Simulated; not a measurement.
For SnO2 (Pa-3, No. 205, 12 atoms in the cell; start mp-697; a measured phase of this formula has another space group), PBE-D4 (PAW) gives:

lattice parameter a: 5.137 Å
enthalpy of formation: -1.663 eV/atom

### Question
What does r²SCAN-D4 (PAW) give for the same quantities?

### Answer

- lattice constant a: 5.090 Å (falls by 0.9 %)
- formation enthalpy: -1.873 eV/atom (moves by -0.210 eV/atom)

Changes are worked out from the printed values.

Unless a cell is named, each level is at its own relaxed cell (PBE-D4 11.30, r²SCAN-D4 10.99 Å³/atom).

Levels without +SOC leave out spin–orbit coupling, which shifts energies and cells of such heavy elements.

Caveats: the relaxation could not lower the start's symmetry, so the cell can be a saddle point above a distorted one (PBE-D4, r²SCAN-D4). The program's density-functional and Hartree–Fock values are scalar-relativistic unless marked +SOC, with PAW data made under PBE.

A start named mp-… is a Materials Project structure, which need not be a measured phase.
